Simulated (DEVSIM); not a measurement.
Device: TiN/SiO2/p-Ge capacitor, at 300 K.

Layer 1 from the left is SiO2, thickness (nm) 2.80. Layer 2 from the left is Ge, thickness (nm) 9500, Na (cm⁻³) 7.8e14.

Metal gate on the left, work function 4.7 eV. Fixed charge at the semiconductor interface 1.8e11 cm⁻² (in units of +e); interface traps 1e12 cm⁻² eV⁻¹, uniform in energy, neutral level at 0.5 of the gap above the valence band.

The device is made up for the run: typed textbook-type constants, with dimensions and the other settings drawn at random. Values at 300 K.

SiO2: gap (eV) 9, affinity (eV) 0.9, permittivity 3.9. Ge: gap (eV) 0.664, affinity (eV) 4, permittivity 16, Nc (cm⁻³) 1.04e19, Nv (cm⁻³) 6e18.

Model (solved in DEVSIM): 1D Poisson equation in equilibrium, Boltzmann statistics, complete ionisation; no quantum confinement or tunnelling. Metal contacts follow the ideal Schottky-Mott rule: no Fermi-level pinning, no interface dipoles.

Problem. What does the simulation give for the threshold voltage (band bending 2φF)?

Solution. threshold voltage (band bending 2φF) 0.45 V.
